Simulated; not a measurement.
Defect: Si vacancy in TiSi2 (Cmcm), neutral cell. The step: one Si atom jumps into the vacancy from a nearby Si site; the atom moves 1.80 Å along (0.00, -0.08, -0.40) of the unit cell; the moving atom starts with neighbours Si at 2.36; 2 Ti at 2.57, 2 Ti at 2.65, 2 Ti at 2.75 Å and ends with Si at 2.36; 2 Ti at 2.57, 2 Ti at 2.65, 2 Ti at 2.75 Å. A PBE band (plane-wave PAW, a 2×1×2 k-point mesh shifted by half a step along a and c, 72 host sites, 22 SCF runs with any check of the saddle's order, static, no finite-size correction) gives a forward barrier of 0.30 eV. The saddle point's order was not checked, and it lies on a symmetry element of the cell, where a band can be held. Forms of the defect that were not tried may lie lower.

Single points at the band's start and saddle point can refine it. Rough cost of one point, in units of the band's mean SCF on the same machine:

```csv
Level,Cost of one point
"PBE, a 3×2×4 k-point mesh shifted by half a step",about 6
"r2SCAN at 500 eV, a 2×1×2 k-point mesh shifted by half a step along a and c",about 3
```

### Question
Which of these move the barrier by more than 0.1 eV, and how far does each move it?

### Answer
Not one does. PBE, a 3×2×4 k-point mesh shifted by half a step: 0.00 eV; r2SCAN at 500 eV, a 2×1×2 k-point mesh shifted by half a step along a and c: 0.00 eV. Each functional is compared with PBE at the same k-points.

The program is a first-principles code.
